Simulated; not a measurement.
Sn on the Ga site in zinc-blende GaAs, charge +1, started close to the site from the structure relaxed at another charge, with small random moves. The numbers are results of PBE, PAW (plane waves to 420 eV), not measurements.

Input file:

Input:
```yaml
crystal:
  lattice:
    - [11.4913092, 0.0, 0.0]
    - [0.0, 0.0, -11.4913092]
    - [0.0, 11.4913092, 0.0]
  atoms:
    - { symbol: Sn, position: [-0.00360318, -0.0031579522, 0.0010696099] }
    - { symbol: Ga, position: [0.0019160066, 0.2526131496, 0.2536059986] }
    - { symbol: Ga, position: [0.2525887976, 0.0013882479, 0.2543038898] }
    - { symbol: Ga, position: [0.2522428465, 0.2525027292, 0.0028609239] }
    - { symbol: As, position: [0.1247117935, 0.1250261095, 0.3767672242] }
    - { symbol: As, position: [0.1245130756, 0.3750594369, 0.12621106] }
    - { symbol: As, position: [0.3749119552, 0.124696604, 0.1254934582] }
    - { symbol: As, position: [0.3746073473, 0.3747567727, 0.3763033809] }
    - { symbol: Ga, position: [-0.0006365139, -0.0005474811, 0.5012582609] }
    - { symbol: Ga, position: [-0.0023973623, 0.2518460873, 0.7483450349] }
    - { symbol: Ga, position: [0.2526457995, -0.0022548327, 0.7482267902] }
    - { symbol: Ga, position: [0.2498646331, 0.2496519452, 0.5004173265] }
    - { symbol: As, position: [0.1320835436, 0.1294212178, 0.8712218661] }
    - { symbol: As, position: [0.1245525466, 0.3751964973, 0.6252816886] }
    - { symbol: As, position: [0.3749224013, 0.1245981063, 0.6248786051] }
    - { symbol: As, position: [0.3748743528, 0.3747868642, 0.8753611156] }
    - { symbol: Ga, position: [-0.0000919629, 0.499410825, 0.0008315058] }
    - { symbol: Ga, position: [-0.002504794, 0.7459004656, 0.2537820028] }
    - { symbol: Ga, position: [0.2495678641, 0.4998930951, 0.2513002647] }
    - { symbol: Ga, position: [0.2525074153, 0.7468489377, -0.0012698419] }
    - { symbol: As, position: [0.1250621324, 0.6231469134, 0.3765804545] }
    - { symbol: As, position: [0.1298313032, 0.8649380535, 0.1345080799] }
    - { symbol: As, position: [0.3749766263, 0.6236611705, 0.1266988719] }
    - { symbol: As, position: [0.3754209657, 0.8736441207, 0.3769685793] }
    - { symbol: Ga, position: [-0.000858246, 0.4990969162, 0.5006449386] }
    - { symbol: Ga, position: [0.0016999337, 0.7459833525, 0.7475527986] }
    - { symbol: Ga, position: [0.2496210156, 0.4990487932, 0.7501839146] }
    - { symbol: Ga, position: [0.2496035366, 0.7485469597, 0.500556592] }
    - { symbol: As, position: [0.1244085494, 0.6233302759, 0.8756125447] }
    - { symbol: As, position: [0.1251164507, 0.8744274156, 0.6252602557] }
    - { symbol: As, position: [0.374663008, 0.6239704437, 0.6258496496] }
    - { symbol: As, position: [0.3757212827, 0.8743926921, 0.875550241] }
    - { symbol: Ga, position: [0.4998900693, -0.0005077064, 0.0010316426] }
    - { symbol: Ga, position: [0.4992022312, 0.2499367236, 0.2509986281] }
    - { symbol: Ga, position: [0.7466677764, -0.0026678997, 0.2537841056] }
    - { symbol: Ga, position: [0.7464453287, 0.2520930017, -0.0010361533] }
    - { symbol: As, position: [0.6235970535, 0.1243035891, 0.376882803] }
    - { symbol: As, position: [0.6233494575, 0.3754821651, 0.1261788341] }
    - { symbol: As, position: [0.8641505125, 0.1329822866, 0.1351024228] }
    - { symbol: As, position: [0.8741768112, 0.3751256384, 0.3762143547] }
    - { symbol: Ga, position: [0.499544496, -0.0005708718, 0.5012027411] }
    - { symbol: Ga, position: [0.4998773441, 0.2498410609, 0.7502876854] }
    - { symbol: Ga, position: [0.7466391753, 0.0011168278, 0.7479521549] }
    - { symbol: Ga, position: [0.7486578333, 0.2500486676, 0.5006992582] }
    - { symbol: As, position: [0.6234898991, 0.1244272977, 0.8752752532] }
    - { symbol: As, position: [0.6243739037, 0.3748924473, 0.6259928077] }
    - { symbol: As, position: [0.8746183013, 0.1247047945, 0.6254598457] }
    - { symbol: As, position: [0.8745225042, 0.3747461135, 0.8756032437] }
    - { symbol: Ga, position: [0.4989229319, 0.4994554298, 0.0012814289] }
    - { symbol: Ga, position: [0.4995379617, 0.7486341362, 0.2512615618] }
    - { symbol: Ga, position: [0.7495336779, 0.499794619, 0.2511061059] }
    - { symbol: Ga, position: [0.7459222937, 0.74611897, 0.0024777759] }
    - { symbol: As, position: [0.6245358244, 0.6248047643, 0.3755851971] }
    - { symbol: As, position: [0.6235503908, 0.8745474171, 0.1261676352] }
    - { symbol: As, position: [0.8742781353, 0.6240489847, 0.1254681446] }
    - { symbol: As, position: [0.8747864466, 0.8746326754, 0.3762663469] }
    - { symbol: Ga, position: [0.499890811, 0.499353828, 0.5010175091] }
    - { symbol: Ga, position: [0.499200877, 0.7490191455, 0.7501619725] }
    - { symbol: Ga, position: [0.7490804439, 0.499013839, 0.7506203868] }
    - { symbol: Ga, position: [0.7488113368, 0.7494318753, 0.5006827377] }
    - { symbol: As, position: [0.6237955338, 0.6235783551, 0.8754442094] }
    - { symbol: As, position: [0.6239655578, 0.874192924, 0.6251615384] }
    - { symbol: As, position: [0.8739223494, 0.6241420161, 0.6248826758] }
    - { symbol: As, position: [0.866991655, 0.8688429633, 0.8703201725] }
  host:
    repeats: [2, 2, 2]
    atoms:
      - { symbol: Ga, position: [0.0, 0.0, 0.0] }
      - { symbol: Ga, position: [0.0, 0.5, 0.5] }
      - { symbol: Ga, position: [0.5, 0.0, 0.5] }
      - { symbol: Ga, position: [0.5, 0.5, 0.0] }
      - { symbol: As, position: [0.25, 0.25, 0.75] }
      - { symbol: As, position: [0.25, 0.75, 0.25] }
      - { symbol: As, position: [0.75, 0.25, 0.25] }
      - { symbol: As, position: [0.75, 0.75, 0.75] }
basis:
  ecutwfc: 420
  ecutrho_ratio: 4
  xc_grid: 2
kpoints:
  mp_grid: { grid: [2, 2, 2], shift: [0.5, 0.5, 0.5] }
hamiltonian:
  xc: pbe
  dispersion: none
  pseudopotentials: { kind: paw }
total_charge: 1
scf:
  n_extra_bands: 35
  occupations: { method: fermi_dirac, width: 0.01 }
relax:
  f_tol: 0.02
  max_steps: 90
checkpoint:
  write: qp1m0.run
  write_every: 1000
output:
  forces: true
  charged_corrections:
    epsilon: 15.889
    static_epsilon: 18.108
    defect_position: [0.0, 0.0, 0.0]
```

Program output, shortened and rounded:

```
Relaxation: its limit of steps is 90 (relax.max_steps)
WARN dft: RAYON_NUM_THREADS=8 ignored (pool sized by the plan → 8); use --threads N
Pseudopotentials: kind: paw
Pseudopotential: Sn, paw, valence charge 14
Pseudopotential: Ga, paw, valence charge 13
Pseudopotential: As, paw, valence charge 15
Functional definition: PBE
Crystal: 64 atoms, lattice volume = 1517.430 Å³
Basis set: ecut = 420 eV, 29423 PW (Γ), exchange–correlation on 160×160×160 points (8 copies of the dense FFT grid, shifted against one another)
Bands: 483, of which v1, the nominal top of the filled ones, is band 448 counted from 1 (447 counted from 0)
Symmetry: 1 space group operations
Space group: P1 (ITA 1), of the structure as read, at distance tolerance 1.1e-4 Å
k-points: 4 of 8 (time reversal used)
Initial density: superposition of atomic densities (neutral atoms scaled as one to the charged cell's electrons …
Initial wavefunctions: pseudopotential atomic-orbital guess
Eigensolver: davidson
Functional: x = pbe(κ = 0.804, μ = 0.219515), c = pbe(β = 0.066725)
SCF iter   1: F=—  HF=-278723.962879 eV  |F-HF|=—  |Δ(HF+E_count)|=         —  Δρ=4.57e-3  dr2=1.94e-1  ethr=1.77e-3  ⟨swp⟩=6.0  Hψ=7362  notcnv=0
all-band conjugate gradients solve this SCF's bands
preconditioner: auto → Resta (q_TF=auto, 2.499 Å⁻¹)
SCF iter   2: F=—  HF=-278723.876781 eV  |F-HF|=—  |Δ(HF+E_count)|=   8.61e-2  Δρ=1.30e-3  dr2=1.80e-2  ethr=2.16e-5  ⟨swp⟩=2.8  Hψ=3580  notcnv=0  defer=110
SCF iter   3: F=—  HF=-278723.867343 eV  |F-HF|=—  |Δ(HF+E_count)|=   9.44e-3  Δρ=8.95e-4  dr2=9.23e-3  ethr=2.01e-6  ⟨swp⟩=2.0  Hψ=2984  notcnv=0  defer=110
SCF iter   4: F=—  HF=-278723.867471 eV  |F-HF|=—  |Δ(HF+E_count)|=   1.29e-4  Δρ=2.02e-4  dr2=4.71e-4  ethr=1.03e-6  ⟨swp⟩=2.0  Hψ=2984  notcnv=0  defer=110
SCF iter   5: F=—  HF=-278723.868181 eV  |F-HF|=—  |Δ(HF+E_count)|=   7.10e-4  Δρ=7.42e-5  dr2=8.10e-5  ethr=5.26e-8  ⟨swp⟩=2.0  Hψ=3534  notcnv=0  defer=110
SCF iter   6: F=—  HF=-278723.868172 eV  |F-HF|=—  |Δ(HF+E_count)|=   9.76e-6  Δρ=2.74e-5  dr2=1.52e-5  ethr=9.04e-9  ⟨swp⟩=2.0  Hψ=3534  notcnv=0  defer=110
SCF iter   7: F=-278723.868184 eV  HF=-278723.868184 eV  |F-HF|=1.61e-7  |Δ(HF+E_count)|=   1.27e-5  Δρ=1.35e-5  dr2=2.63e-6  ethr=1.12e-9  ⟨swp⟩=4.0  Hψ=6653  notcnv=0
SCF 1 converged in 7 iterations: F = -278723.868184 eV  dr2 = 2.63e-6
relax step   1: F+E_penalty+E_count = -278723.86818425 eV  Δ(F+E_penalty+E_count) = +0.000e0 eV  max|allowed force component| = 3.807e-1 eV/Å  Δτ_max = 0.0000 Å  (7 SCF iters, dr2 threshold 1.00e-5 eV, accepted)
relax step   2: F+E_penalty+E_count = -278723.89456735 eV  Δ(F+E_penalty+E_count) = -2.638e-2 eV  max|allowed force component| = 3.479e-1 eV/Å  Δτ_max = 0.0694 Å  (5 SCF iters, dr2 threshold 9.06e-6 eV, accepted)
relax step   3: F+E_penalty+E_count = -278723.90840658 eV  Δ(F+E_penalty+E_count) = -1.384e-2 eV  max|allowed force component| = 6.051e-3 eV/Å  Δτ_max = 0.0315 Å  (4 SCF iters, dr2 threshold 7.56e-6 eV, accepted)
relax step   4: F+E_penalty+E_count = -278723.90841334 eV  Δ(F+E_penalty+E_count) = -6.755e-6 eV  max|allowed force component| = 6.061e-3 eV/Å  Δτ_max = 0.0000 Å  (5 SCF iters, accepted)
NSCF: frozen V_eff on 4 k-points
the band table was solved once a step of the walk had ended and its energy, with any forces and stress, was formed, with the checks that follow a solve (5764 …
SCF converged after 5 iterations
Stability not checked: this state was not tested for a lower state beside it, because too few of the mixer's solves of this state at the end of the SCF gave a …
Free energy (F): -278723.908413 eV
Harris-Foulkes:  -278723.908413 eV  (|F-HF|=1.08e-8)
Internal energy: -278723.908413 eV  (E = F + TS)
E sigma→0 (E₀):  -278723.908413 eV
Fermi energy:    7.994502 eV
--- Per-component energies (eV) ---
  E_band       = -10470.885994
  E_kinetic    = 7046.997434
  E_local      = -126400.491335  (includes V_loc(G=0)·N_el)
  E_nonlocal   = -8320.438380
  E_hartree    = 63654.904645
  E_xc         = -5036.029562
  E_vxc        = -4400.027898  (∫ρ·V_xc dr)
  E_paw        = -124533.003890  (= ΣΔE_a)
  E_vpaw       = -5706.729639  (= ΣTr[D̂ρ^β])
  E_aug_tail   = -0.003308  (compensation charges beyond the density's cutoff)
  E_ewald      = -85135.844017
  E_smearing   = -0.000000  (= −TS)
  E_closure    = 0.000000  (closes the sum)
  E_deformation_potential = 13.570847  (in the stress; not in F)
  Σ components = -278723.908413   (vs F -278723.908413, Δ=0.00e0)
  [band-id]    e_kinetic+e_local+e_nonlocal+2·e_hartree+e_vxc+e_vpaw+e_augmentation_tail = -10470.883837   (vs E_band -10470.885994, Δ=2.16e-3)
--- Forces (eV/Å), atoms counted from 1 ---
  atom   1  Sn     0.00045110     0.00009681     0.00057090
  atom   2  Ga    -0.00198596    -0.00437586     0.00596468
  atom   3  Ga    -0.00542299    -0.00576429     0.00148595
  atom   4  Ga    -0.00363339    -0.00017702     0.00354128
  atom   5  As     0.00104735     0.00005127     0.00011157
  atom   6  As    -0.00071672     0.00101201    -0.00110443
  atom   7  As     0.00079667     0.00196330     0.00071715
  atom   8  As    -0.00035949     0.00045653     0.00019563
  atom   9  Ga     0.00170603    -0.00047939    -0.00065385
  atom  10  Ga     0.00414509     0.00606074     0.00471076
  atom  11  Ga    -0.00319696     0.00331729    -0.00182446
  atom  12  Ga    -0.00078168     0.00192820     0.00148144
  atom  13  As    -0.00056183    -0.00250201    -0.00027725
  atom  14  As    -0.00271533    -0.00098064    -0.00185427
  atom  15  As    -0.00011065    -0.00000277     0.00175470
  atom  16  As    -0.00012837    -0.00089108    -0.00164253
  atom  17  Ga     0.00017343    -0.00135994     0.00140518
  atom  18  Ga    -0.00123560    -0.00244600    -0.00378972
  atom  19  Ga     0.00019314    -0.00278879     0.00202007
  atom  20  Ga    -0.00290879     0.00317729    -0.00395477
  atom  21  As     0.00062938     0.00036878    -0.00154013
  atom  22  As     0.00186092    -0.00052862     0.00136016
  atom  23  As    -0.00060864    -0.00131685    -0.00110401
  atom  24  As    -0.00025233     0.00172192    -0.00041181
  atom  25  Ga     0.00328887    -0.00140542    -0.00037720
  atom  26  Ga    -0.00269146     0.00495029    -0.00564284
  atom  27  Ga    -0.00043337    -0.00015363     0.00103553
  atom  28  Ga     0.00004147     0.00051958     0.00188318
  atom  29  As    -0.00004725    -0.00016137    -0.00057478
  atom  30  As    -0.00058983    -0.00023095     0.00001494
  atom  31  As     0.00174521     0.00050603     0.00031464
  atom  32  As     0.00033311    -0.00025836     0.00145346
  atom  33  Ga    -0.00233067    -0.00223294     0.00017731
  atom  34  Ga    -0.00096753    -0.00220057    -0.00041461
  atom  35  Ga     0.00384145    -0.00328853    -0.00122031
  atom  36  Ga     0.00506187     0.00248711     0.00359787
  atom  37  As     0.00048612     0.00077697    -0.00023850
  atom  38  As     0.00021440    -0.00045334     0.00065440
  atom  39  As    -0.00321535     0.00064977    -0.00252451
  atom  40  As    -0.00075645     0.00041431    -0.00074354
  atom  41  Ga     0.00106109    -0.00171570    -0.00399269
  atom  42  Ga    -0.00188841    -0.00248020     0.00116923
  atom  43  Ga     0.00426124     0.00278585    -0.00042260
  atom  44  Ga    -0.00018666    -0.00000508     0.00129368
  atom  45  As     0.00109411     0.00101980     0.00030587
  atom  46  As    -0.00057506     0.00112083    -0.00152808
  atom  47  As    -0.00027218     0.00047579     0.00052991
  atom  48  As    -0.00115413    -0.00090848    -0.00027018
  atom  49  Ga     0.00023552     0.00512203     0.00003798
  atom  50  Ga     0.00079233    -0.00047458     0.00242599
  atom  51  Ga    -0.00251115     0.00066516    -0.00019815
  atom  52  Ga     0.00532235     0.00146999    -0.00394730
  atom  53  As     0.00005993     0.00157116    -0.00074056
  atom  54  As     0.00027523    -0.00009630     0.00035592
  atom  55  As     0.00064626    -0.00013437    -0.00043263
  atom  56  As    -0.00114392     0.00059249     0.00114695
  atom  57  Ga     0.00109746    -0.00111374    -0.00146095
  atom  58  Ga     0.00003565    -0.00009188    -0.00220072
  atom  59  Ga     0.00094022    -0.00037749    -0.00087749
  atom  60  Ga     0.00147433    -0.00147042     0.00130033
  atom  61  As    -0.00021622    -0.00246805    -0.00011865
  atom  62  As    -0.00061435     0.00117886     0.00197497
  atom  63  As     0.00019653     0.00008259     0.00063320
  atom  64  As     0.00071196    -0.00120658     0.00045215
  max |Σ_I F_I| component: 7.10e-6 eV/Å
--- Charged-cell corrections in eV (Makov–Payne, q = +1.000 e, ε = 18.108) ---
  F (periodic)     = -278723.908413  (uncorrected; the corrections below are reported, never added to it)
  E_corr1          = +0.098172  (monopole, q²α_M/2εL)
  F Makov-Payne    = -278723.810242  (F + E_corr1; no measured alignment; for a localised charge, not one spread in a band: unchecked)
  no potential alignment in this run, which stands beside a crystal …
--- Band table (eV) ---
--- Relaxed structure (4 steps of the walk, 4 accepted, 0 SCFs on fresh bases) ---
  F+E_penalty+E_count = -278723.90841334 eV   max|allowed force component| = 6.061e-3 eV/Å
  atoms:
    - { symbol: Sn, position: [-0.000656, -0.000683, 0.000958] }
    - { symbol: Ga, position: [0.001625, 0.252414, 0.253987] }
    - { symbol: Ga, position: [0.252417, 0.001602, 0.254028] }
    - { symbol: Ga, position: [0.252365, 0.252361, 0.003140] }
    - { symbol: As, position: [0.124483, 0.124490, 0.376797] }
    - { symbol: As, position: [0.124565, 0.375178, 0.126119] }
    - { symbol: As, position: [0.375162, 0.124531, 0.126102] }
    - { symbol: As, position: [0.374525, 0.374496, 0.376089] }
    - { symbol: Ga, position: [-0.000692, -0.000676, 0.500989] }
    - { symbol: Ga, position: [-0.002910, 0.252383, 0.747886] }
    - { symbol: Ga, position: [0.252392, -0.002834, 0.747955] }
    - { symbol: Ga, position: [0.249799, 0.249781, 0.500884] }
    - { symbol: As, position: [0.131510, 0.131546, 0.868767] }
    - { symbol: As, position: [0.124894, 0.375081, 0.625199] }
    - { symbol: As, position: [0.375129, 0.124890, 0.625200] }
    - { symbol: As, position: [0.375119, 0.375068, 0.875429] }
    - { symbol: Ga, position: [-0.000641, 0.499366, 0.001016] }
    - { symbol: Ga, position: [-0.002791, 0.746308, 0.253964] }
    - { symbol: Ga, position: [0.249779, 0.499378, 0.251449] }
    - { symbol: Ga, position: [0.252393, 0.746326, -0.001263] }
    - { symbol: As, position: [0.124785, 0.623518, 0.376789] }
    - { symbol: As, position: [0.131583, 0.867178, 0.133173] }
    - { symbol: As, position: [0.375131, 0.623562, 0.126469] }
    - { symbol: As, position: [0.375116, 0.873808, 0.376701] }
    - { symbol: Ga, position: [-0.000741, 0.499287, 0.501051] }
    - { symbol: Ga, position: [0.001599, 0.746242, 0.747893] }
    - { symbol: Ga, position: [0.249778, 0.499368, 0.750545] }
    - { symbol: Ga, position: [0.249711, 0.748957, 0.500944] }
    - { symbol: As, position: [0.124516, 0.623513, 0.875826] }
    - { symbol: As, position: [0.124512, 0.874210, 0.625175] }
    - { symbol: As, position: [0.374433, 0.624218, 0.625788] }
    - { symbol: As, position: [0.375184, 0.874226, 0.875828] }
    - { symbol: Ga, position: [0.499393, -0.000654, 0.001029] }
    - { symbol: Ga, position: [0.499371, 0.249747, 0.251407] }
    - { symbol: Ga, position: [0.746364, -0.002853, 0.253994] }
    - { symbol: Ga, position: [0.746319, 0.252355, -0.001234] }
    - { symbol: As, position: [0.623538, 0.124770, 0.376752] }
    - { symbol: As, position: [0.623584, 0.375123, 0.126469] }
    - { symbol: As, position: [0.867214, 0.131539, 0.133167] }
    - { symbol: As, position: [0.873847, 0.375079, 0.376720] }
    - { symbol: Ga, position: [0.499287, -0.000741, 0.501022] }
    - { symbol: Ga, position: [0.499437, 0.249752, 0.750571] }
    - { symbol: Ga, position: [0.746315, 0.001497, 0.747956] }
    - { symbol: Ga, position: [0.748906, 0.249728, 0.500936] }
    - { symbol: As, position: [0.623557, 0.124466, 0.875825] }
    - { symbol: As, position: [0.624233, 0.374451, 0.625806] }
    - { symbol: As, position: [0.874151, 0.124482, 0.625149] }
    - { symbol: As, position: [0.874227, 0.375144, 0.875852] }
    - { symbol: Ga, position: [0.499314, 0.499301, 0.000914] }
    - { symbol: Ga, position: [0.499389, 0.748929, 0.251363] }
    - { symbol: Ga, position: [0.748986, 0.499361, 0.251357] }
    - { symbol: Ga, position: [0.746277, 0.746297, 0.003108] }
    - { symbol: As, position: [0.624205, 0.624165, 0.376079] }
    - { symbol: As, position: [0.623584, 0.874189, 0.126126] }
    - { symbol: As, position: [0.874191, 0.623574, 0.126100] }
    - { symbol: As, position: [0.874228, 0.874173, 0.376751] }
    - { symbol: Ga, position: [0.499337, 0.499329, 0.500999] }
    - { symbol: Ga, position: [0.499289, 0.748874, 0.750547] }
    - { symbol: Ga, position: [0.748921, 0.499267, 0.750578] }
    - { symbol: Ga, position: [0.748887, 0.748941, 0.500913] }
    - { symbol: As, position: [0.623544, 0.623527, 0.875458] }
    - { symbol: As, position: [0.623562, 0.873812, 0.625209] }
    - { symbol: As, position: [0.873775, 0.623574, 0.625206] }
    - { symbol: As, position: [0.867171, 0.867094, 0.868746] }
```
